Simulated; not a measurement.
# Response to strain in RbBr

Consider RbBr in the rock salt structure (space group Fm-3m, No. 225; a = 6.843 Å). Axes: x, y, z lie along the cube axes.

Strains are applied to the cell and any free atomic positions relax; under biaxial strain the out-of-plane vector relaxes too.

Computed with PBEsol (PAW, scalar-relativistic without spin-orbit coupling).

```json
[
 {"biaxial strain, plane normal [111], relaxed out of plane (%)": "0", "out-of-plane strain (%)": "0.00"},
 {"biaxial strain, plane normal [111], relaxed out of plane (%)": "0.42", "out-of-plane strain (%)": "-0.46"},
 {"biaxial strain, plane normal [111], relaxed out of plane (%)": "0.83", "out-of-plane strain (%)": "-0.94"},
 {"biaxial strain, plane normal [111], relaxed out of plane (%)": "1.25", "out-of-plane strain (%)": "?"},
 {"biaxial strain, plane normal [111], relaxed out of plane (%)": "1.67", "out-of-plane strain (%)": "-1.96"},
 {"biaxial strain, plane normal [111], relaxed out of plane (%)": "2.08", "out-of-plane strain (%)": "-2.46"},
 {"biaxial strain, plane normal [111], relaxed out of plane (%)": "2.5", "out-of-plane strain (%)": "-2.99"}
]
```

Problem. Fit ε⊥ = −νε + γε² (strains in %) to the rows shown and predict the withheld row.

Solution. Least squares on the printed values gives ν = 1.11 (the biaxial Poisson response) and γ = -0.036 (largest residual 0.01 %); this predicts -1.44 %, and the run gives -1.45 %, in agreement.

Whether these cells are dynamically stable was not tested.
